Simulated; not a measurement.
# Alloy series in CsPbBr3

Take CsPbBr3 in the cubic perovskite structure (space group Pm-3m, No. 221) as the base.

```
CELL_PARAMETERS angstrom
      5.93761     0.00000     0.00000
      0.00000     5.93761     0.00000
      0.00000     0.00000     5.93761
ATOMIC_POSITIONS crystal
  Cs 0.00000 0.00000 0.00000
  Pb 0.50000 0.50000 0.50000
  Br 0.00000 0.50000 0.50000
  Br 0.50000 0.50000 0.00000
  Br 0.50000 0.00000 0.50000
```

The other end (x = 1) is CsGeBr₃ in the cubic perovskite structure (space group Pm-3m, No. 221; a model cell, its experimental status unchecked): 34.08 Å³/atom, gap 0.71 eV; this end may not be an ambient phase.

Ge replaces a fraction x of Pb; each row is one arrangement (x, atoms in the cell, starting space group or random), fully relaxed.

Computed with r2SCAN (plane waves to 500 eV, PAW, scalar-relativistic without spin-orbit coupling).

Notes on the quantities. mixing energy: against an end that may be hypothetical; gap character: in this cell's own zone, which can be folded.

```csv
variant,mixing energy,band gap,gap character
base,–,2.03 eV,–
"x(Ge) = 0.5, 10 atoms, Fm-3m",-1 meV/atom,1.36 eV,direct at Γ
"x(Ge) = 0.5, 10 atoms, P4/mmm (arrangement A)",+7 meV/atom,1.21 eV,direct at Z
"x(Ge) = 0.5, 10 atoms, P4/mmm (arrangement B)",+15 meV/atom,1.10 eV,direct at M
```

These are small ordered cells, not random alloys; other orderings at the same x differ. Spin-orbit coupling, missing from the scalar runs, can matter with Pb. Stability against distortions was not tested. Many cubic perovskites are stable only at high temperature; tilts and polar distortions were not tested. This is not the structure that CsPbBr3 has at room temperature and ambient pressure. Labels are those of the standard path for the cell's own space group.

The program is an electronic-structure code.
